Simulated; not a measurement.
Take RbCaH$_{3}$ in the cubic perovskite structure (space group Pm-3m, No. 221; a = 4.472 Å) as the base.

Levels (PAW): PBEsol (420 eV, scalar-relativistic without spin-orbit coupling); HSE06 (420 eV, no spin-orbit coupling).

The geometry is relaxed with PBEsol.

```
Quantity           Value
---------------  -------
PBEsol band gap  3.05 eV
```

Task: What does HSE06 give at this geometry for the band gap?

Result: The band gap grows by 1.39 eV to 4.44 eV.

Single points use the geometry relaxed with PBEsol. The hybrid gap comes from the SCF mesh plus the semilocal run's edge points and a few special points and is an upper bound. Stability against distortions was not tested. Many cubic perovskites are stable only at high temperature; tilts and polar distortions were not tested.
